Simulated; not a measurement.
Band offsets of GaN less AlN at a (110) junction, both in the zinc blende type (AlN and GaN held in this type, which need not be the stable form) on the lattice of AlN, plain interfaces, from a 7/7 superlattice relaxed at PBE. Every level ran on that geometry; hybrids on coarser meshes.

Methods: PBE (plane waves to 420 eV, PAW); r2SCAN (plane waves to 500 eV, PAW); HSE06 (plane waves to 420 eV, PAW); HSE06 with spin-orbit coupling (plane waves to 420 eV, PAW). Geometries and values that name no level are of the first. Values not marked SOC have no spin–orbit coupling; PBE gaps are too small against experiment. Its k-point mesh 8×6×1, Fermi–Dirac width 0.01 eV. HSE06 ran on meshes of its own (6×5×6, 5×4×1, 5×4×5); its edges and gaps are taken over the mesh and over extra points off it, mostly where PBE has its edges.

| level | valence offset (eV) | conduction offset (eV) | alignment |
|---|---|---|---|
| PBE | +0.96 | -0.72 | type I |
| r2SCAN | +1.02 | -0.85 | type I |
| HSE06 edges, PBE line-up | ? | ? | ? |
| HSE06 | ? | ? | – |
| HSE06+SOC | ? | ? | ? |

What belongs in the gaps?


- HSE06 edges, PBE line-up, valence offset (eV): +1.05
- HSE06 edges, PBE line-up, conduction offset (eV): -0.59
- HSE06 edges, PBE line-up, alignment: type I
- HSE06, valence offset (eV): +1.01
- HSE06, conduction offset (eV): -0.63
- HSE06+SOC, valence offset (eV): +1.00
- HSE06+SOC, conduction offset (eV): -0.63
- HSE06+SOC, alignment: type I

Against the last row, PBE's valence offset differs by -0.04 eV and its conduction offset by -0.09 eV (PBE less that row).
